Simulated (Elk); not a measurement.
# Elk run on ZnSnP2 (I-42d, 8 atoms in the cell): self-consistent single point

Computed with PBE, all-electron FP-LAPW, Elk's shipped species files, LAPW+lo basis (Elk).

This input was run:

```
tasks
  0

xctype
  20

rgkmax
  7.5

gmaxvr
  14.0

nxoapwlo
  1

rmtscf
  0.93

stype
  0

swidth
  0.0001

maxscl
  100

scale
  13.2269539

avec
   -0.4075422109    0.4075422109    0.8172017454
    0.4075422109   -0.4075422109    0.8172017454
    0.4075422109    0.4075422109   -0.8172017454

atoms
  3
  'Zn.in'
  2
  0.7500000000  0.2500000000  0.5000000000    0.0 0.0 0.0
  0.0000000000  0.0000000000  0.0000000000    0.0 0.0 0.0
  'Sn.in'
  2
  0.2500000000  0.7500000000  0.5000000000    0.0 0.0 0.0
  0.5000000000  0.5000000000  0.0000000000    0.0 0.0 0.0
  'P.in'
  4
  0.3750000000  0.3536200000  0.4786200000    0.0 0.0 0.0
  0.6463800000  0.1250000000  0.0213800000    0.0 0.0 0.0
  0.8750000000  0.8963800000  0.5213800000    0.0 0.0 0.0
  0.1036200000  0.6250000000  0.9786200000    0.0 0.0 0.0

ngridk
  4 4 4
```

Output (repeated stretches shortened):

```
│ Elk code version 10.2.4 │

All units are atomic (Hartree, Bohr, etc.)

│ Ground-state run starting from atomic densities │

Lattice vectors :
  -5.390542036       5.390542036       10.80908981
   5.390542036      -5.390542036       10.80908981
   5.390542036       5.390542036      -10.80908981

Unit cell volume      :    1256.359682
Brillouin zone volume :   0.1974356683

Muffin-tin inner radius fraction :   0.1000000000E-01

Nuclei treated as point charges

Species :    1 (Zn)
 parameters loaded from : Zn.in
 name : zinc
 nuclear charge    :   -30.00000000
 electronic charge :    30.00000000
 atomic mass :    119233.3129
 muffin-tin radius :    2.232000000
 number of radial points in muffin-tin :    497
 atomic positions (lattice), magnetic fields (Cartesian) :
   1 :   0.00000000  0.00000000  0.00000000    0.00000000  0.00000000  0.00000000
   2 :   0.25000000  0.75000000  0.50000000    0.00000000  0.00000000  0.00000000

Species :    2 (Sn)
 parameters loaded from : Sn.in
 name : tin
 nuclear charge    :   -50.00000000
 electronic charge :    50.00000000
 atomic mass :    216395.0920
 muffin-tin radius :    2.418000000
 number of radial points in muffin-tin :    597
 atomic positions (lattice), magnetic fields (Cartesian) :
   1 :   0.50000000  0.50000000  0.00000000    0.00000000  0.00000000  0.00000000
   2 :   0.75000000  0.25000000  0.50000000    0.00000000  0.00000000  0.00000000

Species :    3 (P)
 parameters loaded from : P.in
 name : phosphorus
 nuclear charge    :   -15.00000000
 electronic charge :    15.00000000
 atomic mass :    56461.71226
 muffin-tin radius :    2.046000000
 number of radial points in muffin-tin :    397
 atomic positions (lattice), magnetic fields (Cartesian) :
   1 :   0.62500000  0.10362000  0.97862000    0.00000000  0.00000000  0.00000000
   2 :   0.89638000  0.87500000  0.52138000    0.00000000  0.00000000  0.00000000
   [... lines left out ...]
Maximum |G| for potential and density :    14.00000000
 potential will be trimmed for |G| > 2 gkmax
Constant for pseudocharge density :    8
Radial integration step length :    4

G-vector grid sizes :     60    60    60
Number of G-vectors :    58137

Maximum angular momentum used for
 APW functions                      :    8
 outer part of muffin-tin           :    6
 inner part of muffin-tin           :    1

Total nuclear charge    :   -220.0000000
Total core charge       :    124.0000000
Total valence charge    :    96.00000000
Total excess charge     :    0.000000000
Total electronic charge :    220.0000000

Effective Wigner radius, rₛ :    1.108836637

Number of empty states         :   32
Total number of valence states :   80
Total number of core states    :  124

Total number of local-orbitals :   88

Exchange-correlation functional :     20     0     0
 Perdew-Burke-Ernzerhof, Phys. Rev. Lett. 77, 3865 (1996)
 gradient requirement :    1
 generalised gradient approximation (GGA)

Smearing type :    0
 Gaussian
Smearing width :   0.1000000000E-03
Effective electronic temperature (K) :    31.57750248

Mixing type :    3
 Broyden mixing, J. Phys. A: Math. Gen. 17, L317 (1984)

Kohn-Sham potential initialised from atomic data
│ Self-consistent loop started │
│ Loop number : 1 │
 total energy                :     -17320.0209262
│ Loop number : 2 │
 total energy                :     -17320.4914556
RMS change in Kohn-Sham potential (target) :   0.3949634550     (  0.1000000000E-05)
Absolute change in total energy (target)   :   0.4705293518     (  0.1000000000E-03)
│ Loop number : 3 │
 total energy                :     -17319.8164804
RMS change in Kohn-Sham potential (target) :   0.3849070452     (  0.1000000000E-05)
Absolute change in total energy (target)   :   0.5573427941     (  0.1000000000E-03)
│ Loop number : 4 │
 total energy                :     -17319.7373368
RMS change in Kohn-Sham potential (target) :   0.2620867047     (  0.1000000000E-05)
Absolute change in total energy (target)   :   0.2184793053     (  0.1000000000E-03)
│ Loop number : 5 │
 total energy                :     -17319.0997314
RMS change in Kohn-Sham potential (target) :   0.9650297568E-01 (  0.1000000000E-05)
Absolute change in total energy (target)   :   0.6922252671     (  0.1000000000E-03)
   [... lines left out ...]
Absolute change in total energy (target)   :   0.1281840985E-02 (  0.1000000000E-03)
│ Loop number : 13 │
 total energy                :     -17319.3236416
RMS change in Kohn-Sham potential (target) :   0.1095612219E-05 (  0.1000000000E-05)
Absolute change in total energy (target)   :   0.3299184682E-03 (  0.1000000000E-03)
│ Loop number : 14 │
 total energy                :     -17319.3235201
RMS change in Kohn-Sham potential (target) :   0.6532556942E-06 (  0.1000000000E-05)
Absolute change in total energy (target)   :   0.2040200925E-03 (  0.1000000000E-03)
│ Loop number : 15 │
 total energy                :     -17319.3234164
RMS change in Kohn-Sham potential (target) :   0.9426719465E-07 (  0.1000000000E-05)
Absolute change in total energy (target)   :   0.1546953608E-03 (  0.1000000000E-03)
│ Loop number : 16 │
 total energy                :     -17319.3234112
RMS change in Kohn-Sham potential (target) :   0.2801138451E-07 (  0.1000000000E-05)
Absolute change in total energy (target)   :   0.4381743565E-04 (  0.1000000000E-03)
Convergence targets achieved

│ Loop number : 17 │

Energies :
 Fermi                       :     0.178196526975
 sum of eigenvalues          :     -10285.4154651
 electron kinetic            :      18039.9398188
 core electron kinetic       :      17105.3816784
 Coulomb                     :     -34791.9776931
 Coulomb potential           :     -27587.4532853
 nuclear-nuclear             :     -1554.02087319
 electron-nuclear            :     -38888.4603546
 Hartree                     :      5650.50353466
 Madelung                    :     -20998.2510505
 xc potential                :     -737.901998652
 exchange                    :     -556.764813519
 correlation                 :     -10.5207248524
 total energy                :     -17319.3234127

Density of states at Fermi energy :   0.8601287461E-05
 (states/Hartree/unit cell)

Estimated indirect band gap :   0.2397611931E-01
 from k-point      1 to k-point      1
Estimated direct band gap   :   0.2397611931E-01
 at k-point      1

Charges :
 core                        :    124.0000000
 valence                     :    96.00000000
 interstitial                :    15.81588492
 muffin-tins (core leakage)
  species :    1 (Zn)
   atom    1                 :    28.63779160     (  0.2223222539E-03)
   atom    2                 :    28.63779160     (  0.2223222539E-03)
  species :    2 (Sn)
   atom    1                 :    47.72417468     (  0.1994693672E-03)
   atom    2                 :    47.72417468     (  0.1994693672E-03)
  species :    3 (P)
   atom    1                 :    12.86504563     (  0.7571068647E-03)
   atom    2                 :    12.86504563     (  0.7571068647E-03)
   atom    3                 :    12.86504563     (  0.7571068647E-03)
   atom    4                 :    12.86504563     (  0.7571068647E-03)
 total in muffin-tins        :    204.1841151
 total calculated charge     :    219.9669547
 total charge                :    220.0000000
 error                       :   0.3304528611E-01

│ Self-consistent loop stopped │
```

The run converged in 17 iterations. The count includes the last loop, which Elk runs after its targets are met.

The starting cell comes from a database of computed structures (which also holds hypothetical and non-ambient phases and stackings), without a prior relaxation at this level. Its lattice was rescaled by a random factor within 2.5 % of one. Values depend on the basis (sphere radii, cutoffs, local orbitals), which need not be converged.

Cost on one core of a shared machine: roughly 9 min.
